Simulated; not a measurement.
A structure of (SrTe)7/(PbTe)13 rock salt (001) superlattice on SrTe off equilibrium:

```yaml
crystal:
  lattice:
    - [4.75176, 0.00000, 0.00000]
    - [0.00000, 4.75176, 0.00000]
    - [0.00000, 0.00000, 65.43200]
  atoms:
    - { symbol: Sr, position: [0.00000, 0.00000, 0.00000] }
    - { symbol: Te, position: [0.50000, 0.50000, 0.00000] }
    - { symbol: Sr, position: [0.50000, 0.50000, 0.05135] }
    - { symbol: Te, position: [0.00000, 0.00000, 0.05135] }
    - { symbol: Sr, position: [0.00000, 0.00000, 0.10270] }
    - { symbol: Te, position: [0.50000, 0.50000, 0.10270] }
    - { symbol: Sr, position: [0.50000, 0.50000, 0.15405] }
    - { symbol: Te, position: [0.00000, 0.00000, 0.15405] }
    - { symbol: Sr, position: [0.00000, 0.00000, 0.20540] }
    - { symbol: Te, position: [0.50000, 0.50000, 0.20540] }
    - { symbol: Sr, position: [0.50000, 0.50000, 0.25676] }
    - { symbol: Te, position: [0.00000, 0.00000, 0.25676] }
    - { symbol: Sr, position: [0.00000, 0.00000, 0.30811] }
    - { symbol: Te, position: [0.50000, 0.50000, 0.30811] }
    - { symbol: Pb, position: [0.50000, 0.50000, 0.35842] }
    - { symbol: Te, position: [0.00000, 0.00000, 0.35842] }
    - { symbol: Pb, position: [0.00000, 0.00000, 0.40769] }
    - { symbol: Te, position: [0.50000, 0.50000, 0.40769] }
    - { symbol: Pb, position: [0.50000, 0.50000, 0.45696] }
    - { symbol: Te, position: [0.00000, 0.00000, 0.45696] }
    - { symbol: Pb, position: [0.00000, 0.00000, 0.50624] }
    - { symbol: Te, position: [0.50000, 0.50000, 0.50624] }
    - { symbol: Pb, position: [0.50000, 0.50000, 0.55551] }
    - { symbol: Te, position: [0.00000, 0.00000, 0.55551] }
    - { symbol: Pb, position: [0.00000, 0.00000, 0.60478] }
    - { symbol: Te, position: [0.50000, 0.50000, 0.60478] }
    - { symbol: Pb, position: [0.50000, 0.50000, 0.65405] }
    - { symbol: Te, position: [0.00000, 0.00000, 0.65405] }
    - { symbol: Pb, position: [0.00000, 0.00000, 0.70333] }
    - { symbol: Te, position: [0.50000, 0.50000, 0.70333] }
    - { symbol: Pb, position: [0.50000, 0.50000, 0.75260] }
    - { symbol: Te, position: [0.00000, 0.00000, 0.75260] }
    - { symbol: Pb, position: [0.00000, 0.00000, 0.80187] }
    - { symbol: Te, position: [0.50000, 0.50000, 0.80187] }
    - { symbol: Pb, position: [0.50000, 0.50000, 0.85114] }
    - { symbol: Te, position: [0.00000, 0.00000, 0.85114] }
    - { symbol: Pb, position: [0.00000, 0.00000, 0.90042] }
    - { symbol: Te, position: [0.50000, 0.50000, 0.90042] }
    - { symbol: Pb, position: [0.50000, 0.50000, 0.94969] }
    - { symbol: Te, position: [0.00000, 0.00000, 0.94969] }
```

Calculation: PBE (plane waves to 420 eV, PAW). No spin–orbit coupling. Its k-point mesh 7×7×1, Fermi–Dirac width 0.01 eV.

### Question
What forces act on the atoms (eV/Å, in the order given), and what is the pressure?

### Answer
```csv
atom,Fx,Fy,Fz
Sr1,0.000,0.000,0.080
Te2,0.000,0.000,0.050
Sr3,0.000,0.000,0.026
Te4,0.000,0.000,0.011
Sr5,0.000,0.000,-0.001
Te6,0.000,0.000,-0.002
Sr7,0.000,0.000,0.000
Te8,0.000,0.000,0.000
Sr9,0.000,0.000,0.001
Te10,0.000,0.000,0.002
Sr11,0.000,0.000,-0.026
Te12,0.000,0.000,-0.011
Sr13,0.000,0.000,-0.080
Te14,0.000,0.000,-0.050
Pb15,0.000,0.000,-0.066
Te16,0.000,0.000,-0.017
Pb17,0.000,0.000,0.003
Te18,0.000,0.000,-0.040
Pb19,0.000,0.000,0.018
Te20,0.000,0.000,0.005
Pb21,0.000,0.000,0.001
Te22,0.000,0.000,-0.003
Pb23,0.000,0.000,0.002
Te24,0.000,0.000,0.000
Pb25,0.000,0.000,0.000
Te26,0.000,0.000,0.000
Pb27,0.000,0.000,0.000
Te28,0.000,0.000,0.000
Pb29,0.000,0.000,0.000
Te30,0.000,0.000,0.000
Pb31,0.000,0.000,-0.002
Te32,0.000,0.000,0.000
Pb33,0.000,0.000,-0.001
Te34,0.000,0.000,0.003
Pb35,0.000,0.000,-0.018
Te36,0.000,0.000,-0.005
Pb37,0.000,0.000,-0.003
Te38,0.000,0.000,0.040
Pb39,0.000,0.000,0.066
Te40,0.000,0.000,0.017
```

Pressure: -0.48 GPa.
